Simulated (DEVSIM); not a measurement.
System: TiN/SiO2/p-Si capacitor, at 300 K.

| layer (left to right) | material | thickness (nm) | Na (cm⁻³) |
|---|---|---|---|
| 1 | SiO2 | 4.20 | - |
| 2 | Si | 440 | 1.7e18 |

Metal gate on the left, work function 4.7 eV. Fixed charge at the semiconductor interface 0 cm⁻² (in units of +e); interface traps 4.3e12 cm⁻² eV⁻¹, uniform in energy, neutral level at 0.5 of the gap above the valence band.

This is a model device: material constants are rounded textbook-type values typed into the input, and sizes, dopings and lifetimes were drawn at random. Values at 300 K.

| parameter | SiO2 | Si |
|---|---|---|
| gap (eV) | 9 | 1.124 |
| affinity (eV) | 0.9 | 4.05 |
| permittivity | 3.9 | 11.7 |
| Nc (cm⁻³) | - | 2.86e19 |
| Nv (cm⁻³) | - | 3.1e19 |

Model (solved in DEVSIM): 1D Poisson equation in equilibrium, Boltzmann statistics, complete ionisation; no quantum confinement or tunnelling. Metal contacts follow the ideal Schottky-Mott rule: no Fermi-level pinning, no interface dipoles.

The interface trap density was swept, all else fixed.

```
interface trap density (cm^-2 eV^-1)  minimum of the low-frequency capacitance (μF/cm²)  flat-band voltage (V)
------------------------------------  -------------------------------------------------  ---------------------
0                                                                                 0.282                  -0.40
1e10                                                                              0.282                  -0.40
1e11                                                                              0.289                  -0.41
3e11                                                                         (withheld)                  -0.43
1e12                                                                              0.339                  -0.49
2e12                                                                              0.389                  -0.59
4.3e12                                                                            0.472                  -0.81
```

**Question.** What belongs in the gaps?

**Answer.** 
- 3e11, minimum of the low-frequency capacitance (μF/cm²): 0.303
